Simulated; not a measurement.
Spinel CdAl₂O₄, treated with LDA (plane waves, PAW).

Run with plane-wave cutoff 500 eV, 8×8×8 k mesh, Fermi–Dirac smearing 0.05 eV, scalar-relativistic PAW data made under PBE.

Cell (relaxed at this level):

Al₂CdO₄ is modelled in the cubic space group Fd-3m, origin choice 1 (No. 227), the spinel structure, Pearson symbol cF56. Conventional cell: a = 8.295 Å, b = 8.295 Å, c = 8.295 Å, α = 90.00°, β = 90.00°, γ = 90.00°. Al on 16c is coordinated by 6 O at 1.923 Å (octahedral). Cd on 8b is surrounded by 4 O at 2.081 Å (tetrahedral). O on 32e is coordinated by 3 Al at 1.923 Å and 1 Cd at 2.081 Å (tetrahedral). (Neighbours: up to the widest gap in distance over summed covalent radii, below 1.35, at either atom; cation-cation and far metal-metal contacts left out.)
(The calculation used a cell of 14 atoms; values per cell refer to that cell.)

**Question.** Predict the band gap.

**Answer.** 
band gap: 2.92 eV (on the SCF k mesh)

Spin–orbit coupling is not included.

Static lattice: no zero-point or thermal effects.

It cost around 50 core-seconds (rough) of CPU time.

The program is a first-principles code.
